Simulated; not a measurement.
Cost and result by functional for the surface energy, mean of two unlike faces, of the (100) surface of LaB6 in its 1x1 cell (cut through the B6 octahedra, with top plane B, bottom plane 4 B; a hypothetical termination, as the real (100) face ends in La), outermost plane spacing 0.83 Å in the ideal cut, in the program (plane waves, PAW). Single points on the PBE structure, on one kind of machine; costs are rough ratios of the slab run's core time (references not counted) to the cheapest single point. r2SCAN's cost holds its higher cutoff (500 against 420 eV). Differences are taken against r2SCAN for comparison alone: no measured value is at hand, so the table doesn't rank accuracy.

Slab: 21 atoms, B18La3, 11.2 Å thick at the start; k 9x9x1, smearing 0.1 eV, dipole-corrected; all atoms relaxed; symmetry of the start imposed; no spin, no spin-orbit, no U. These notes are the PBE run's.

| functional | relative cost | surface energy, mean of two unlike faces, (J/m²) | less r2SCAN (J/m²) |
|---|---|---|---|
| LDA | 1 | 3.83 | 0.25 |
| RPBE | 1 | 3.18 | -0.40 |
| PBEsol | 1 | 3.67 | 0.09 |
| r2SCAN | 2 | 3.58 | 0.00 |
| PBE (the relaxed run's value) | – | 3.39 | -0.19 |

The values span 0.66 J/m², while the single points' costs differ by a factor of roughly 2. Differences are of unrounded values.

The program is a code for electronic structure.
